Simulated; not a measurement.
This concerns the surface energy of the LaB6(100) slab, the mean of its two faces, with the listed reservoirs for the atoms in excess. Reaction: 4 La (P6₃/mmc) + 16 LaB6 (Pm-3m) → cell A.

Cell A: a slab of LaB6 (Pm-3m) cut along (100), 116 atoms, square cell of 8.31 Å (69.0 Å²), symmetry P4/mmm within 0.02 Å, 16.0 Å thick under 17 Å of vacuum, in-plane vectors held at the crystal's; planes from bottom to top: La4B4 | B16 | B4 | La4 | B4 | B16 | B4 | La4 | B4 | B16 | B4 | La4 | B4 | B16 | La4B4; all atoms within 0.5 Å of the crystal's sites, so no reconstruction; spin state with PBE: run without spin, k-point mesh 3×3×1.
```
CELL_PARAMETERS angstrom
      8.30950     0.00000     0.00000
      0.00000     8.30950     0.00000
      0.00000     0.00000    32.61901
ATOMIC_POSITIONS crystal
  La 0.00000 0.00000 0.25473
  B  0.39987 0.25000 0.30846
  B  0.10013 0.25000 0.30846
  B  0.25000 0.39987 0.30846
  B  0.25000 0.10013 0.30846
  B  0.25000 0.25000 0.34720
  B  0.25000 0.25000 0.26813
  La 0.00000 0.00000 0.37160
  B  0.40011 0.25000 0.43633
  B  0.09989 0.25000 0.43633
  B  0.25000 0.40011 0.43633
  B  0.25000 0.09989 0.43633
  B  0.25000 0.25000 0.47449
  B  0.25000 0.25000 0.39805
  La 0.00000 0.00000 0.50000
  B  0.40011 0.25000 0.56367
  B  0.09989 0.25000 0.56367
  B  0.25000 0.40011 0.56367
  B  0.25000 0.09989 0.56367
  B  0.25000 0.25000 0.60195
  B  0.25000 0.25000 0.52551
  La 0.00000 0.00000 0.62840
  B  0.39987 0.25000 0.69154
  B  0.10013 0.25000 0.69154
  B  0.25000 0.39987 0.69154
  B  0.25000 0.10013 0.69154
  B  0.25000 0.25000 0.73187
  B  0.25000 0.25000 0.65280
  La 0.00000 0.50000 0.25473
  B  0.39987 0.75000 0.30846
  B  0.10013 0.75000 0.30846
  B  0.25000 0.89987 0.30846
  B  0.25000 0.60013 0.30846
  B  0.25000 0.75000 0.34720
  B  0.25000 0.75000 0.26813
  La 0.00000 0.50000 0.37160
  B  0.40011 0.75000 0.43633
  B  0.09989 0.75000 0.43633
  B  0.25000 0.90011 0.43633
  B  0.25000 0.59989 0.43633
  B  0.25000 0.75000 0.47449
  B  0.25000 0.75000 0.39805
  La 0.00000 0.50000 0.50000
  B  0.40011 0.75000 0.56367
  B  0.09989 0.75000 0.56367
  B  0.25000 0.90011 0.56367
  B  0.25000 0.59989 0.56367
  B  0.25000 0.75000 0.60195
  B  0.25000 0.75000 0.52551
  La 0.00000 0.50000 0.62840
  B  0.39987 0.75000 0.69154
  B  0.10013 0.75000 0.69154
  B  0.25000 0.89987 0.69154
  B  0.25000 0.60013 0.69154
  B  0.25000 0.75000 0.73187
  B  0.25000 0.75000 0.65280
  La 0.50000 0.00000 0.25473
  B  0.89987 0.25000 0.30846
  B  0.60013 0.25000 0.30846
  B  0.75000 0.39987 0.30846
  B  0.75000 0.10013 0.30846
  B  0.75000 0.25000 0.34720
  B  0.75000 0.25000 0.26813
  La 0.50000 0.00000 0.37160
  B  0.90011 0.25000 0.43633
  B  0.59989 0.25000 0.43633
  B  0.75000 0.40011 0.43633
  B  0.75000 0.09989 0.43633
  B  0.75000 0.25000 0.47449
  B  0.75000 0.25000 0.39805
  La 0.50000 0.00000 0.50000
  B  0.90011 0.25000 0.56367
  B  0.59989 0.25000 0.56367
  B  0.75000 0.40011 0.56367
  B  0.75000 0.09989 0.56367
  B  0.75000 0.25000 0.60195
  B  0.75000 0.25000 0.52551
  La 0.50000 0.00000 0.62840
  B  0.89987 0.25000 0.69154
  B  0.60013 0.25000 0.69154
  B  0.75000 0.39987 0.69154
  B  0.75000 0.10013 0.69154
  B  0.75000 0.25000 0.73187
  B  0.75000 0.25000 0.65280
  La 0.50000 0.50000 0.25473
  B  0.89987 0.75000 0.30846
  B  0.60013 0.75000 0.30846
  B  0.75000 0.89987 0.30846
  B  0.75000 0.60013 0.30846
  B  0.75000 0.75000 0.34720
  B  0.75000 0.75000 0.26813
  La 0.50000 0.50000 0.37160
  B  0.90011 0.75000 0.43633
  B  0.59989 0.75000 0.43633
  B  0.75000 0.90011 0.43633
  B  0.75000 0.59989 0.43633
  B  0.75000 0.75000 0.47449
  B  0.75000 0.75000 0.39805
  La 0.50000 0.50000 0.50000
  B  0.90011 0.75000 0.56367
  B  0.59989 0.75000 0.56367
  B  0.75000 0.90011 0.56367
  B  0.75000 0.59989 0.56367
  B  0.75000 0.75000 0.60195
  B  0.75000 0.75000 0.52551
  La 0.50000 0.50000 0.62840
  B  0.89987 0.75000 0.69154
  B  0.60013 0.75000 0.69154
  B  0.75000 0.89987 0.69154
  B  0.75000 0.60013 0.69154
  B  0.75000 0.75000 0.73187
  B  0.75000 0.75000 0.65280
  La 0.00000 0.00000 0.74527
  La 0.00000 0.50000 0.74527
  La 0.50000 0.00000 0.74527
  La 0.50000 0.50000 0.74527
```

Reference: La (P6₃/mmc), 4 atoms in the cell, k-point mesh 18×18×6 on the run's own vectors. Conventional cell: a = 3.7694 Å, b = 3.7694 Å, c = 12.1134 Å, α = 90.00°, β = 90.00°, γ = 120.00°.

Reference: LaB6 (Pm-3m), 28 atoms in the cell, the relaxed perfect crystal repeated, atoms not moved again, k-point mesh 3×3×5 on the run's own vectors.

Computed with an electronic-structure code (plane waves, PAW), the program's default PAW set, cutoff 500 eV. The structures are at rest with PBE, within the held lattices; other levels are single points on them. Neutral cells; Fermi-Dirac smearing of at most 0.10 eV in the solids, energies taken to zero width. The lattices are those relaxed with PBE, so at other levels the solids can be strained. Larger cells are relaxed from a start prepared with the learned potential CHGNet, on a coarser mesh till forces fall under 0.03 eV/Å, which some starts already meet. A dispersion term (D3(BJ), or D4 for r2SCAN) was computed beside these levels and is taken off wherever the name lacks it. No zero-point or thermal terms. No structure search was made; lower ones may exist. Spin-orbit coupling is left out. Values are for these cell sizes.

### Question
What value does r2SCAN give?

### Answer
0.82 J/m², for 4 La (P6₃/mmc) + 16 LaB6 (Pm-3m) → cell A.

The program is a code for electronic structure.
